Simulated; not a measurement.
Start from BN in the zinc blende structure (space group F-43m, No. 216; a = 3.625 Å). Axes: x, y, z lie along the cube axes.

The values are results of Kohn–Sham DFT with the PBE functional, run with PAW and 420 eV plane waves, no spin-orbit coupling, not measurements.

For the base:

| Quantity | Value |
|---|---|
| Pressure | 0.0 kbar |
| Electron mass | 0.91 mₑ along k, 0.30 mₑ across (at X) |
| Valley order | X along ⟨100⟩ 4.46 eV |

It is then changed as follows: uniaxial strain ε_zz = −0.50 %, all other strain components held at zero, atoms relaxed at fixed cell.

Problem. Predict the new pressure, electron mass, energy relative to the base and valley order.

Solution. The pressure (mean of the normal stresses, compression positive) goes from zero to 18.8 kbar; the electron mass becomes 0.90 mₑ along k, 0.30 mₑ across (at X) (base: 0.91 mₑ along k, 0.30 mₑ across (at X)); the energy goes up by 0.4 meV/atom; the valley order (the lowest conduction-band minima on the path, energy above the VBM, named in the base's zone) changes from X along ⟨100⟩ 4.46 eV to X along [001] 4.38 eV; X along [100] 4.46 eV.

The levels and masses belong to the bands next to the band gap. Effective masses come from finite differences of ±0.01 Å⁻¹. Along k means along the line from Γ to the band edge. Stability against distortions was not tested.
